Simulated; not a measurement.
# Response to strain in SiC

Consider SiC in the zinc blende structure (space group F-43m, No. 216).

```
SiC
1.0
    0.00000     2.16449     2.16449
    2.16449     0.00000     2.16449
    2.16449     2.16449     0.00000
Si C
1 1
Cartesian
  0.00000   0.00000   0.00000
  1.08225   1.08225   1.08225
```

Cartesian axes are those of the cell as printed.

Strains are applied to the cell and any free atomic positions relax.

Level of theory: LDA (PAW, no spin-orbit coupling).

Candidates:
(a) uniaxial strain ε_zz = −1.50 %
(b) uniaxial strain ε_zz = −0.50 %
(c) uniaxial strain ε_zz = −2.00 %
(d) uniaxial strain ε_zz = −2.50 %

Notes on the quantities. energy relative to the base: free energy F.

Q: Order them by energy relative to the base, highest first.

A: (d) uniaxial strain ε_zz = −2.50 % (+8.0 meV/atom), (c) uniaxial strain ε_zz = −2.00 % (+5.1 meV/atom), (a) uniaxial strain ε_zz = −1.50 % (+2.9 meV/atom), (b) uniaxial strain ε_zz = −0.50 % (+0.3 meV/atom)

No phonon test of stability was made.
